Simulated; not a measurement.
Consider Ti in the hcp (Mg type) structure (space group P6_3/mmc, No. 194; a = 2.9398 Å, c = 4.6540 Å; relaxed with 0.1 eV smearing). Axes: x lies along a and z along c of the hexagonal cell.

Method: PBE (plane waves to 420 eV, PAW, no SOC).

One thing is altered: the cell is compressed by 2.00 % along x with no lateral relaxation; the atoms relax in the strained cell.

Task: How does this affect the largest internal atomic displacement, energy relative to the base and stress?

Result: The largest internal atomic displacement amounts to 0.021 Å; the energy rises by 3.7 meV/atom; the stress (xx, yy, zz, yz, xz, xy; compression positive) comes out as (3.5, 1.9, 1.5, 0.0, 0.0, 0.0) GPa.

Stability against distortions was not tested. All final runs are without spin polarisation.

The program is a code for electronic structure.
